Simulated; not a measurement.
Base system: AgI in the rock salt structure (space group Fm-3m, No. 225; a = 6.1581 Å; a model cell, its experimental status unchecked). Axes: x, y, z lie along the cube axes.

(Cell as relaxed with PBE.)

Levels (PAW): PBE (420 eV, without spin-orbit coupling); PBEsol (420 eV, no SOC).

Each level relaxes its own structure.

| base | PBE | PBEsol |
|---|---|---|
| volume per atom | 29.19 Å³ | 26.80 Å³ |
| lattice parameter a | 6.158 Å | 5.985 Å |
| band gap | 0.72 eV | 0.38 eV |

Perturbation: compressive biaxial strain of 2.20 % in the plane normal to [001], as in epitaxy on a mismatched substrate; the out-of-plane cell vector and the atoms relax.

```json
[
 {"quantity": "ratio −ε⊥/ε∥", "PBE": "1.20", "PBEsol": "0.97"},
 {"quantity": "energy relative to the base (free energy F)", "PBE": "+4.9 meV/atom", "PBEsol": "+7.1 meV/atom"},
 {"quantity": "smallest direct gap", "PBE": "2.26 eV", "PBEsol": "2.49 eV"}
]
```

PBE's ratio −ε⊥/ε∥ lies 0.23 above PBEsol's; PBE's energy relative to the base lies 2.2 meV/atom below PBEsol's; PBE's smallest direct gap lies 0.23 eV below PBEsol's. Neither level is exact; PBEsol is the comparison here, not a measurement.

With I present, leaving out spin-orbit coupling can change the band edges. No phonon test of stability was made. This is not the structure that AgI has at room temperature and ambient pressure. A zero or small gap of AgI under biaxial strain −2.20 %, plane normal [001], relaxed out of plane can be the functional's error rather than a property of the material.
